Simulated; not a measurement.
DFT, PBE, plane waves, the program's default PAW files: CoCl2 (from the phase in space group 166, mp-23240), 3 atoms, spin-polarised from a ferromagnetic start (3 μB on Co). Basis and mesh were picked for this test and aren't claimed converged.

| Item | Result |
|---|---|
| cell | 6.27, 6.27, 6.27 Å; 32.9, 32.9, 32.9° |
| task | single point |
| k mesh | 6×6×6 |
| hamiltonian.xc | pbe |
| kind of files | paw |
| scf.occupations.method | fermi_dirac |
| scf.occupations.width | 0.05 eV |
| output.forces | true |
| magnetization.spin_polarized | true |
| binding of workers (--pin) | off |
| k-point pools (--kpoint-pools) | 1 |
| memory maximum (--max-ram) | 8GiB |
| accuracy | medium (default) |
| basis.precision | auto (default) |
| basis.xc_grid | 2 (default) |
| scf.eigensolver.kind | auto (default) |
| scf.convergence.dr2_threshold | 1e-07 (default) |
| scf.lower_state_search | light (default) |
| k-points after symmetry (for each spin) | 32 |
| bands at the start | 21 |
| electrons | 31 |
| plane waves at Γ | 1249 |
| cutoff (eV) | 420 |
| FFT grid | 24×24×45 |
| symmetry operations | 12 |

Settings of this run: scf.mixing.algorithm = anderson, scf.mixing.preconditioner = auto, scf.mixing.ndim = 1, scf.algorithm = auto; 4 threads.

```tsv
iteration	dr2 (eV)	Hψ
1	4.07e1	6199
2	4.54e0	3733
3	2.18e0	2201
4	9.92e-1	1884
5	6.14e-1	1672
6	4.26e-1	1412
7	3.07e-1	1505
8	2.28e-1	1668
9	2.33e-1	1474
10	1.01e-1	2963
11	5.09e-2	2376
12	3.55e-2	1408
13	2.68e-2	1344
14	2.07e-2	1352
…	…	…
38	1.52e-4	1344
39	1.24e-4	1344
40	1.02e-4	1344
41	8.32e-5	1344
42	6.79e-5	1344
43	5.55e-5	1344
44	4.54e-5	1344
45	3.71e-5	1344
…	…	…
68	3.58e-7	1344
69	2.93e-7	1344
70	2.40e-7	1344
71	1.96e-7	1344
72	1.61e-7	1344
73	1.32e-7	1344
74	1.08e-7	1344
75	8.83e-8	2607
```

It converged after 75 SCF iterations (all cycles of the run, searches included).

**Question.** The cycle is slow. Which setting should be changed?

**Answer.** One answer among several that fit: scf.mixing.ndim = 16 (15 SCF iterations (all cycles of the run, searches included)), all else kept. The other changes of this size gave: scf.mixing.ndim = not set (19); scf.mixing.ndim = 4 (21). The first change moves the result by: energy under 0.001 meV/atom, forces (largest component) 0.012 meV/Å, magnetization under 0.001 μB/atom, absolute magnetization under 0.001 μB/atom. Counts are of single runs.

Keys are those of the program.
